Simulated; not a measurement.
Functionals compared on the (10-10) surface of TiB2 in its 1x1 cell (cut with top plane B, bottom plane B), outermost plane spacing 0.88 Å in the ideal cut, in the program (plane waves, PAW). The structure was relaxed with PBE; the other rows are single points on it, each with its references at the same level. Cutoff 420 eV (500 eV for r2SCAN).

Slab: 12 atoms, B8Ti4, 9.6 Å thick at the start (thin: gaps and levels are the slab's own); k 12x12x1, smearing 0.1 eV, dipole-corrected; all atoms relaxed; start symmetry kept, larger cells not searched; no spin, no spin-orbit, no U. These notes are the PBE run's.

```csv
functional,surface energy (J/m²),work function of the top face (eV),rough cost of the single point
PBE,4.76,5.56,–
LDA,5.34,5.80,very roughly 60 core-seconds
PBEsol,5.12,5.63,around 60 core-seconds (rough)
RPBE,4.49,5.45,about 50 core-seconds (a rough figure)
r2SCAN,?,?,roughly 100 core-seconds
```

Problem. Fill in the missing entries.

Solution. 
- r2SCAN, surface energy (J/m²): 4.94
- r2SCAN, work function of the top face (eV): 5.64

The program is an electronic-structure code.
